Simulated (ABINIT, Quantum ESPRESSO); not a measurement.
A Quantum ESPRESSO input for a self-consistent single point of a sheet of Te2Pt (3 atoms in the cell) (DFT, PBE, plane waves, GBRV 1.5 ultrasoft (PBE) pseudopotentials):

```fortran
&CONTROL
 calculation = 'scf',
 outdir = './work',
 pseudo_dir = './',
 tprnfor = .true.,
 tstress = .true.,
/
&SYSTEM
 ibrav = 0,
 nat = 3,
 ntyp = 2,
 ecutwfc = 40,
 ecutrho = 320,
 occupations = 'smearing',
 smearing = 'fd',
 degauss = 0.0073499,
/
&ELECTRONS
 conv_thr = 1.0d-10,
 mixing_beta = 0.3,
/
ATOMIC_SPECIES
Pt   195.0840  pt_pbe_v1.4.uspp.F.UPF
Te   127.6000  te_pbe_v1.uspp.F.UPF
ATOMIC_POSITIONS {angstrom}
Pt    0.01494251   -0.03486973    8.63296577
Te   -0.02409376    2.32285494   10.24687464
Te    2.01593326    1.18786479    7.01506909
K_POINTS {automatic}
8 8 1  0 0 0
CELL_PARAMETERS {angstrom}
   4.01356500     0.00000000     0.00000000
  -2.00678300     3.47585000     0.00000000
   0.00000000     0.00000000    17.26327300
```

Problem. Write the same calculation as an input for ABINIT.

Solution. One input that does it (others would too):

```
# Te2Pt, JTH v2.0 PBE PAW
pp_dirpath "./"
pseudos "Pt.GGA_PBE-JTH.xml, Te.GGA_PBE-JTH.xml"
acell 7.5845386334 7.5845403337 32.6228579846
rprim
         1.0000000000    0.0000000000    0.0000000000
        -0.5000000125    0.8660253966    0.0000000000
         0.0000000000    0.0000000000    1.0000000000
natom 3
ntypat 2
znucl 78 52
typat 1 2 2
xcart
         0.0282372468   -0.0658942344   16.3139409524
        -0.0455306169    4.3895596665   19.3637866997
         3.8095617419    2.2447391182   13.2565593249
ecut 21
pawecutdg 42
ixc 11
occopt 3
tsmear 0.1 eV
nband 16
kptopt 1
ngkpt 8 8 1
nshiftk 1
shiftk 0 0 0
nstep 50
tolvrs 1.0e-08
diemac 10
prtwf 0
prtden 0
```

Basis settings and potentials, where a program has them, do not carry over. This input uses DFT, PBE, plane waves, PAW (JTH v2.0 PBE PAW).

The starting cell was generated: these elements placed on a structure prototype, without a prior relaxation; it need not be a known phase or ordering of this composition. For this run, on top of that: atoms moved at random.
